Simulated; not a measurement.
## C (R-3m, No. 166, 2 atoms in the cell; start mp-169; rhombohedral graphite, with ABC-stacked layers)

All values below come from r²SCAN (plane waves, PAW).

Run with plane-wave cutoff 560 eV, 16×16×10 k mesh (along the axes of the cell as run), Fermi–Dirac smearing 0.01 eV, scalar-relativistic PAW data made under PBE.

Cell (relaxed at this level):

```xyz
2
Lattice="2.1266 -1.2278 -0.0117 2.1266 1.2278 -0.0117 -1.3980 0.0000 3.5503" Properties=species:S:1:pos:R:3 pbc="T T T"
C      3.5444     0.0000    -0.0195
C     -0.6891     0.0000     3.5463
```

| Item | Value |
|---|---|
| smallest gap on the SCF k mesh | 0.72 eV (not a true band gap: bulk rhombohedral graphite is a semimetal, whose bands meet near K, between the points of this mesh) |
| direct gap at Γ | 7.18 eV |
| bulk modulus B0 | 20.3 GPa |

Note: the cell comes from a level without a dispersion term, which matters for the spacing of layers, chains or molecules; the relaxation could not lower the start's symmetry, so the cell can be a saddle point above a distorted one; the bulk modulus is −V dP/dV from two relaxed cells at ±2 % in volume.

Computing time: around 70 core-seconds (rough).

A start named mp-… is a Materials Project structure, which need not be a measured phase.

The program is a code for electronic structure.
